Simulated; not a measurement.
Base system: KMgF$_{3}$ in the cubic perovskite structure (space group Pm-3m, No. 221; a = 3.991 Å). Axes: x, y, z lie along the cube axes.

Structures relaxed with PBEsol, PAW, 420 eV (scalar-relativistic without spin-orbit coupling).

Base:

Simulated powder pattern, Cu Kα, λ = 1.54184 Å (kinematic, ideal powder, no thermal factors, no anomalous dispersion; the 10 strongest lines at most, above 2 %, up to 2θ = 90°):

| 2θ (°) | I/Imax (%) | hkl |
|---|---|---|
| 31.70 | 83 | (110) |
| 39.09 | 75 | (111) |
| 45.45 | 100 | (200) |
| 56.47 | 30 | (211) |
| 66.23 | 52 | (220) |
| 75.29 | 12 | (310) |
| 79.67 | 16 | (311) |
| 83.99 | 16 | (222) |

After one change:

Simulated powder pattern, Cu Kα, λ = 1.54184 Å (kinematic, ideal powder, no thermal factors, no anomalous dispersion; the 10 strongest lines at most, above 2 %, up to 2θ = 90°):

```csv
2θ (°),I/Imax (%)
31.07,22
31.71,83
32.37,20
38.56,59
39.65,54
45.45,50
45.48,100
55.68,16
57.32,14
66.25,52
```

Problem. Which change produced these results?
A) tensor shear ε_xy = +2.00 %
B) tensor shear ε_xy = +1.33 %
C) tensor shear ε_xy = +1.67 %
D) tensor shear ε_xy = +1.00 %

Solution. A, tensor shear ε_xy = +2.00 %. Its volume per atom is 12.71 Å³ against 12.72 Å³, and its space group is Cmmm (No. 65).

The cells carry an imposed strain or load. Stability against distortions was not tested.
